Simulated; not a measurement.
The starting structures come from a database of crystals and need not be the phases stable at ambient conditions.

 Where the default PAW files enter, the runs use the earlier of the program's two default sets.

By LDA and PBEsol, the system below comes out a metal.

Here is the system:

```
CELL_PARAMETERS angstrom
      4.05097     0.00000     0.00000
     -2.02549     5.69929     0.00000
      2.02549     0.00000     5.69929
ATOMIC_POSITIONS crystal
  Sb 0.84874 0.19748 0.50000
  Sb 0.15126 0.80252 0.50000
  Sb 0.34874 0.50000 0.80252
  Sb 0.65126 0.50000 0.19748
```

Space group of this cell: I4/mcm. The cell is taken as given; by PBEsol its mean pressure is -0.7 GPa.

The current runs along the normal of the first two printed vectors, the (110) plane. All runs by the program, plane waves and PAW, without spin-orbit coupling; the base is PBEsol.

```json
[
 {"run": "base", "mean pressure (GPa)": "-0.7", "G/A, both spins (10¹⁵ S/m²)": "0.46"},
 {"run": "all lengths scaled by 0.98", "mean pressure (GPa)": "2.7", "G/A, both spins (10¹⁵ S/m²)": "[?]"},
 {"run": "all lengths scaled by 1.02", "mean pressure (GPa)": "-3.2", "G/A, both spins (10¹⁵ S/m²)": "0.45"},
 {"run": "lda in place of pbesol", "mean pressure (GPa)": "-1.8", "G/A, both spins (10¹⁵ S/m²)": "0.46"},
 {"run": "lengths across the current scaled by 0.98, ions clamped", "mean pressure (GPa)": "1.6", "G/A, both spins (10¹⁵ S/m²)": "0.45"},
 {"run": "lengths across the current scaled by 1.02, ions clamped", "mean pressure (GPa)": "-2.6", "G/A, both spins (10¹⁵ S/m²)": "0.46"},
 {"run": "lengths along the current scaled by 0.97, ions clamped", "mean pressure (GPa)": "0.7", "G/A, both spins (10¹⁵ S/m²)": "0.50"},
 {"run": "lengths along the current scaled by 1.03, ions clamped", "mean pressure (GPa)": "-1.9", "G/A, both spins (10¹⁵ S/m²)": "0.43"}
]
```

Some entries are withheld; supply them.


- all lengths scaled by 0.98, G/A, both spins (10¹⁵ S/m²): 0.47
